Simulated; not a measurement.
## A computed series for Mo2N: pressure series

Start from Mo2N in the anti-anatase structure (space group I4_1/amd, No. 141; a = 4.2535 Å, c = 8.0281 Å).

Cell and atoms are relaxed at each pressure.

All numbers come from DFT with PBE, PAW potentials and a 420 eV plane-wave cutoff, no spin-orbit coupling, earlier PAW set.

| pressure (GPa) | volume per atom (Å³/atom) |
|---|---|
| -2 | 12.189 |
| -1 | ? |
| 0 | 12.104 |
| 3 | 11.983 |
| 7 | 11.832 |
| 30 | 11.121 |
| 50 | 10.648 |
| 75 | 10.173 |
| 100 | 9.783 |

### Question
Fit the third-order Birch–Murnaghan form P(V) = (3B₀/2)[(V₀/V)^(7/3) − (V₀/V)^(5/3)]·[1 + (3/4)(B₀′ − 4)((V₀/V)^(2/3) − 1)] (squares taken in P) to the rows shown and predict the withheld row.

### Answer
Least squares on the printed values gives V₀ = 12.104 Å³/atom, B₀ = 295 GPa, B₀′ = 4.3; this predicts 12.145 Å³/atom, and the run gives 12.146 Å³/atom, in agreement.

Load acts through the strain it causes; cell and atoms are relaxed under it. Stability against distortions was not tested. Competing high-pressure phases were not computed. All final runs are without spin polarisation.
